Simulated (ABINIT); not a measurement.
Troubleshooting ABINIT: a failed run on a (001) slab of AgI (cut from a parent of space group no. 186; 4 atoms in the cell). The aim is a self-consistent single point with DFT, revPBE, plane waves, PAW (JTH v2.0 PBE PAW, files made for PBE).

Cell that was meant: a = 4.7135 Å, b = 4.7135 Å, c = 14.6982 Å, α = 90.00°, β = 90.00°, γ = 120.00°.

Part of the input:

```
nshiftk 1
shiftk 0 0 0
nstep 50
diemac 20
prtwf 0
prtden 0
enunit 1
```

Output (repeated stretches shortened):

```
             xred      3.3333333333E-01  6.6666666666E-01  6.5982200000E-01
                       6.6666666666E-01  3.3333333333E-01  4.0289300000E-01
                       3.3333333333E-01  6.6666666666E-01  3.4017800000E-01
                       6.6666666666E-01  3.3333333333E-01  5.9710000000E-01
            znucl       47.00000   53.00000

--- !ERROR
src_file: m_chkinp.F90
src_line: 4101
mpi_rank: 0
message: |
    For the SCF case, one and only one of the input tolerance criteria
    toldff, tolrff, toldfe or tolvrs must differ from zero, while they are
    toldff=  0.000000E+00, tolrff=  0.000000E+00, toldfe=  0.000000E+00
    and tolvrs=  0.000000E+00 for idtset: 1
    Action: change your input file and resubmit the job.
...

--- !ERROR
src_file: m_chkinp.F90
src_line: 4218
mpi_rank: 0
message: |
    Checking consistency of input data against itself gave 1 inconsistency.
    The details of the problem can be found above (or in output or log file).
    In parallel, the details might not even be printed there. Then, try running in sequential to see the details.
...

 abinit_abort: decision taken to exit. Check above messages for more info
Abort(13) on node 0 (rank 0 in comm 0): application called MPI_Abort(MPI_COMM_WORLD, 13) - process 0

--- !ERROR
src_file: m_chkinp.F90
src_line: 4101
mpi_rank: 0
message: |
    For the SCF case, one and only one of the input tolerance criteria
    toldff, tolrff, toldfe or tolvrs must differ from zero, while they are
    toldff=  0.000000E+00, tolrff=  0.000000E+00, toldfe=  0.000000E+00
    and tolvrs=  0.000000E+00 for idtset: 1
    Action: change your input file and resubmit the job.
...

--- !ERROR
src_file: m_chkinp.F90
src_line: 4218
mpi_rank: 0
message: |
    Checking consistency of input data against itself gave 1 inconsistency.
    The details of the problem can be found above (or in output or log file).
    In parallel, the details might not even be printed there. Then, try running in sequential to see the details.
...
```

Question: From the messages shown, name the fault and mend the input.

Answer: The fault is no stopping criterion. The self-consistent loop needs one tolerance to decide when to stop. To fix it, give one tolerance. The program stopped before any SCF iteration.

The sound input it was made from differs as follows (other fixes are possible):
```diff
+tolvrs 1.0e-08
```

With that input, the run converged in 20 iterations: free energy E − TS -2711.67 eV; top of the valence band (on the code's own zero) -3.55 eV; gap on the k-point mesh 0.82 eV; pressure averaged over the cell with its vacuum 0.28 GPa; largest force (vector length) 0.766 eV/Å (DFT, revPBE, plane waves, PAW (JTH v2.0 PBE PAW, files made for PBE)).

On the sound input: the starting cell comes from a database of computed structures (which also holds hypothetical and non-ambient phases and stackings), without a prior relaxation at this level. The slab is cut from that crystal, and its faces are unrelaxed. Its lattice was rescaled in the plane by a random factor within 2.5 % of one. Spin-orbit coupling is off. Spin polarisation is off, though cut faces can carry moments; a gap of a slab can lie between surface states. The two faces of this cut differ, and no dipole correction was used. The potentials were made for another functional than the one used.
